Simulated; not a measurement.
Starting structure for a Hf vacancy (middle of the slab) in a 2x1 cell of the 1x1 (100) surface of monoclinic HfO2 (cut with top plane 2 O).

Host crystal: monoclinic HfO2, with a band gap (PBE, scalar-relativistic without spin-orbit coupling).

```xyz
47
Lattice="10.4240 0.0000 0.0000 0.0000 5.3525 0.0000 0.0000 0.0000 28.5000" Properties=species:S:1:pos:R:3 pbc="T T T"
O      0.9709     4.6213     9.5845
O      6.1829     4.6213     9.5845
O      1.6351     1.9450     9.5845
O      6.8471     1.9450     9.5845
Hf     0.3801     0.8579    10.6268
Hf     5.5921     0.8579    10.6268
Hf     2.2259     3.5341    10.6268
Hf     7.4380     3.5341    10.6268
O      3.8514     4.8211    11.3841
O      9.0634     4.8211    11.3841
O      3.9666     2.1448    11.3841
O      9.1786     2.1448    11.3841
O      1.2676     2.3508    12.0762
O      6.4796     2.3508    12.0762
O      1.3384     5.0271    12.0762
O      6.5504     5.0271    12.0762
Hf     8.0972     0.9369    12.8417
Hf     4.9328     3.6131    12.8417
Hf    10.1448     3.6131    12.8417
O      3.4765     2.6859    13.8904
O      8.6885     2.6859    13.8904
O      4.3415     0.0097    13.8904
O      9.5535     0.0097    13.8904
O      0.8705     3.6102    14.6096
O      6.0825     3.6102    14.6096
O      1.7355     0.9340    14.6096
O      6.9475     0.9340    14.6096
Hf     0.2792     0.0068    15.6583
Hf     5.4912     0.0068    15.6583
Hf     2.3268     2.6831    15.6583
Hf     7.5388     2.6831    15.6583
O      3.8736     3.9453    16.4238
O      9.0856     3.9453    16.4238
O      3.9444     1.2691    16.4238
O      9.1564     1.2691    16.4238
O      1.2454     1.4751    17.1159
O      6.4574     1.4751    17.1159
O      1.3606     4.1513    17.1159
O      6.5726     4.1513    17.1159
Hf     2.9861     0.0858    17.8732
Hf     8.1981     0.0858    17.8732
Hf     4.8320     2.7620    17.8732
Hf    10.0440     2.7620    17.8732
O      3.5769     1.6749    18.9155
O      8.7889     1.6749    18.9155
O      4.2411     4.3511    18.9155
O      9.4531     4.3511    18.9155
```

Level of theory: PBE (plane waves to 420 eV, PAW).

Model: 47-atom slab, 9.3 Å thick at the start (thin: gaps and levels are the slab's own), 2x4x1 mesh, Fermi-Dirac 0.01 eV, dipole correction, 4 atoms held, the rest relaxed; no symmetry held; spin-polarised from one start with parallel moments (other orders not tried), no spin-orbit, no U. Held atoms (counted from 1): 1, 2, 3, 4.

Question: Which atoms move most when this structure relaxes, how far, and what energy is gained?

Answer: the energy falls by 2.64 eV. The run ends with a moment of 4.0 μB a cell, as expected if the four holes left by a neutral Hf vacancy have parallel spins. Moves over a fifth of the largest (Å, atoms counted from 1):

| atom | Δx | Δy | Δz |
|---|---|---|---|
| O36 | -0.10 | -0.03 | 1.52 |
| O26 | -0.18 | 0.18 | 1.29 |
| O11 | -0.10 | -0.09 | -0.94 |
| O46 | -0.61 | -0.09 | 0.12 |
| O39 | -0.25 | 0.25 | 0.47 |
| O44 | 0.37 | -0.14 | 0.17 |
| Hf18 | -0.01 | 0.31 | 0.27 |
| Hf40 | -0.30 | 0.27 | 0.07 |
| O47 | -0.28 | -0.11 | 0.23 |
| O34 | -0.03 | 0.34 | 0.14 |
| O9 | 0.20 | -0.25 | -0.09 |
| O45 | -0.10 | -0.07 | 0.31 |
| O25 | -0.02 | 0.07 | 0.31 |
| O22 | 0.14 | 0.21 | 0.18 |
| Hf30 | 0.15 | 0.19 | -0.19 |
| Hf43 | 0.06 | -0.08 | 0.29 |

Path of the relaxation:

| step | E − E_final (eV) | largest force component (eV/Å) |
|---|---|---|
| 1 | 2.642 | 2.245 |
| 6 | 0.699 | 0.228 |
| 12 | 0.344 | 0.204 |
| 18 | 0.159 | 0.147 |
| 24 | 0.116 | 0.089 |
| 30 | 0.084 | 0.052 |
| 38 | 0.046 | 0.096 |
| 44 | 0.000 | 0.027 |
